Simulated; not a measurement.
Input and output of a self-consistent single point for a (110) slab of Al (cut from a parent of space group no. 225; 12 atoms in the cell) (unnamed code).

Level of theory: PBE, PAW files (plane waves; the unnamed code).

```yaml
crystal:
  lattice:
    - [4.10719, 0.00000, 0.00000]
    - [0.00000, 5.80844, 0.00000]
    - [0.00000, 0.00000, 19.13980]
  atoms:
    - { symbol: Al, position: [0.00000, 0.45833, 0.38809] }
    - { symbol: Al, position: [0.50000, 0.20833, 0.31348] }
    - { symbol: Al, position: [0.50000, 0.70833, 0.31348] }
    - { symbol: Al, position: [0.00000, 0.95833, 0.38809] }
    - { symbol: Al, position: [0.00000, 0.95833, 0.53730] }
    - { symbol: Al, position: [0.50000, 0.70833, 0.46270] }
    - { symbol: Al, position: [0.50000, 0.20833, 0.46270] }
    - { symbol: Al, position: [0.00000, 0.45833, 0.53730] }
    - { symbol: Al, position: [0.00000, 0.45833, 0.68652] }
    - { symbol: Al, position: [0.50000, 0.20833, 0.61191] }
    - { symbol: Al, position: [0.50000, 0.70833, 0.61191] }
    - { symbol: Al, position: [0.00000, 0.95833, 0.68652] }
```

Reference input (self-consistent single point, DFT, PBE, plane waves, PAW files): kpoints.mp_grid.grid = 11 8 1; hamiltonian.xc = pbe; hamiltonian.pseudopotentials = {kind: paw} (the program's default PAW files); scf.occupations.method = cold; scf.occupations.width = 0.0037 Ry. This run's input differs from it in these lines:

Unnamed-code input:
```diff
@@ -24,3 +24,3 @@
 scf:
-  occupations: { method: cold, width: 0.0037 Ry }
+  occupations: { method: fermi_dirac, width: 0.0073 Ry }
 output:
```

The program printed (abridged):

```
SCF iter   1: F=—  HF=-6449.046215 eV  |F-HF|=—  |Δ(HF+E_count)|=         —  Δρ=1.92e-2  dr2=1.68e1  ethr=3.10e-3  ⟨swp⟩=9.0  Hψ=5646  notcnv=0
all-band conjugate gradients solve this SCF's bands
preconditioner: auto → LDOS
SCF iter   2: F=—  HF=-6447.063695 eV  |F-HF|=—  |Δ(HF+E_count)|=    1.98e0  Δρ=9.45e-3  dr2=1.48e0  ethr=3.10e-3  ⟨swp⟩=5.5  Hψ=2582  notcnv=0  defer=4
   [... lines left out ...]
SCF iter   5: F=—  HF=-6446.945532 eV  |F-HF|=—  |Δ(HF+E_count)|=   2.34e-4  Δρ=1.37e-4  dr2=2.40e-4  ethr=8.17e-6  ⟨swp⟩=2.2  Hψ=1466  notcnv=0  defer=2
SCF iter   6: F=—  HF=-6446.945598 eV  |F-HF|=—  |Δ(HF+E_count)|=   6.60e-5  Δρ=2.65e-5  dr2=1.36e-5  ethr=6.68e-7  ⟨swp⟩=2.4  Hψ=1356  notcnv=0  defer=2
SCF iter   7: F=—  HF=-6446.945497 eV  |F-HF|=—  |Δ(HF+E_count)|=   1.02e-4  Δρ=5.24e-6  dr2=5.64e-7  ethr=3.77e-8  ⟨swp⟩=2.4  Hψ=1488  notcnv=0  defer=2
SCF iter   8: F=-6446.945497 eV  HF=-6446.945497 eV  |F-HF|=1.29e-9  |Δ(HF+E_count)|=   5.32e-8  Δρ=7.73e-7  dr2=5.85e-9  ethr=2.78e-10  ⟨swp⟩=12.9  Hψ=5355  notcnv=0
SCF 1 converged in 8 iterations: F = -6446.945497 eV  dr2 = 5.85e-9
Free energy (F): -6446.945497 eV
Internal energy: -6446.737319 eV  (E = F + TS)
E sigma→0 (E₀):  -6446.841408 eV
Entropy (-TS):   -0.208177 eV (-17.348 meV/atom)
Fermi energy:    1.315675 eV
--- Forces (eV/Å), atoms counted from 1 ---
  atom   1  Al     0.00000000    -0.00000000    -0.16190058
  atom   2  Al     0.00000000     0.00000000     0.34502356
  atom   3  Al    -0.00000000    -0.00000000     0.34502356
  atom   4  Al     0.00000000    -0.00000000    -0.16190058
  atom   5  Al     0.00000000    -0.00000000    -0.10711200
  atom   6  Al     0.00000000     0.00000000     0.10711200
  atom   7  Al     0.00000000     0.00000000     0.10711200
  atom   8  Al     0.00000000     0.00000000    -0.10711200
  atom   9  Al     0.00000000    -0.00000000    -0.34502356
   [... lines left out ...]
  atom  12  Al     0.00000000     0.00000000    -0.34502356
--- Stress (GPa, compression-positive) ---
       -1.685488      -0.000000       0.000000
        0.000000      -2.137358       0.000000
        0.000000       0.000000      -1.349449
  P = ⅓ Tr σ = -1.7241 GPa (-17.241 kbar)
  The stress holds the Pulay correction. Without it, at fixed plane waves, as pw.x and ABINIT print it: P = -1.7388 GPa
```

The run converged in 8 iterations. Against the reference run the free energy falls by 8.7 meV/atom and the largest force goes from 0.368 to 0.345 eV/Å.

The starting cell comes from a database of computed structures (which also holds hypothetical and non-ambient phases and stackings), without a prior relaxation at this level. The slab is cut from that crystal, and its faces are unrelaxed. Its lattice was rescaled in the plane by a random factor within 2.5 % of one.
